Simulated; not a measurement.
spinel MgAl2O4: the defect Y_Al

All values below come from PBE, PAW (plane waves to 420 eV). A 1×1×1 supercell of 56 sites was used; the energies come from a 2×2×2 Γ-centred sampling of its zone. Site at the start: the Al site. Energies of charged states are corrected for periodic images (point charge plus alignment at distant sites). Dielectric constants: PBE linear response of the host. A cell of this size leaves errors of a few tenths of an eV.  Spin–orbit coupling is left out. Each state is the lowest found from its start.

| charge | moment (μB) | point group | largest move off a lattice site (Å) | image correction with alignment (eV) |
|---|---|---|---|---|
| +1* | 1.0 | D3d | 0.26 | – |
| 0 | not spin-polarised | D3d | 0.27 | 0.00 |
| −1* | quenched | D3d | 0.30 | – |

* At this level the carrier isn't localised at the defect: at charge +1 holes occupy the valence band; at charge −1 electrons occupy the conduction band. Such a state is shallow or no state of the defect, and this cell gives it no level.

Point groups are those of the whole cell at tolerances of 0.03 and 0.1 Å ("near" where only the looser one holds); none is given for unsettled states.

Starting moments that weren't kept: charge −1 began with 1 μB and ended with 0.0.

Flagged in the runs: a doubtful potential alignment, a host whose relaxation on this sampling wasn't shown to rest.

All states together cost roughly 16 core-minutes.
